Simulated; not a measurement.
The parent structure is ZrO$_{2}$ (space group P4_2/nmc, No. 137).

```xyz
6
Lattice="3.5844 0.0000 0.0000 0.0000 3.5844 0.0000 0.0000 0.0000 5.1771" Properties=species:S:1:pos:R:3 pbc="T T T"
Zr     0.0000     0.0000     0.0000
Zr     1.7922     1.7922     2.5886
O      0.0000     1.7922     1.0430
O      0.0000     1.7922     3.6316
O      1.7922     0.0000     1.5455
O      1.7922     0.0000     4.1341
```

Calculations: Kohn–Sham DFT with the PBEsol functional, run with PAW and 420 eV plane waves, spin-orbit coupling left out.

One change was made to it. Results:

The band gap decreases by 0.15 eV to 3.85 eV; the width of the top valence band goes up by 0.443 eV to 1.37 eV; the electron mass changes from 2.1 mₑ along c, 0.57 mₑ across (at Γ) to 1.9 mₑ along c, 0.52 mₑ across (at Γ); the shortest interatomic distance stays 207.4 pm.

Which change produced these results?
(A) pressure 9 GPa
(B) pressure 2.1 GPa
(C) pressure 4.5 GPa
(D) pressure 22.5 GPa
(E) pressure −1 GPa

D, pressure 22.5 GPa. For comparison, the band gap in the other runs: pressure 2.1 GPa gives 4.00 eV; pressure 4.5 GPa gives 4.00 eV; pressure −1 GPa gives 3.99 eV; pressure 9 GPa gives 3.97 eV.

Load acts through the strain it causes; cell and atoms are relaxed under it. Masses are band curvatures over ±0.01 Å⁻¹ around the edge. Whether these cells are dynamically stable was not tested. No other phases were tried under pressure. This is not the structure that ZrO2 has at room temperature and ambient pressure.
